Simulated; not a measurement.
The parent structure is HgTe in the zinc blende structure (space group F-43m, No. 216; a = 6.651 Å).

Calculations: unnamed code, PBE, PAW, cutoff 420 eV, no spin-orbit coupling.

Base values:

* **Volume per atom**: 36.77 Å³
* **Band gap**: zero

Modification: a hydrostatic pressure of 0.9 GPa.

Question: How does this affect the volume per atom?

Answer: The volume per atom shrinks by 0.88 Å³ (36.77 Å³ → 35.89 Å³).

Question: Estimate the effect on the band gap.

Answer: The band gap remains zero.

Spin-orbit coupling, missing from the scalar runs, can matter with Hg and Te. Load acts through the strain it causes; cell and atoms are relaxed under it. Stability against distortions was not tested. The final runs are not spin-polarised. The zero gap is a property of the material: zinc blende HgTe is a semimetal whose highest filled and lowest empty bands touch at Γ by cubic symmetry, which hydrostatic pressure keeps.
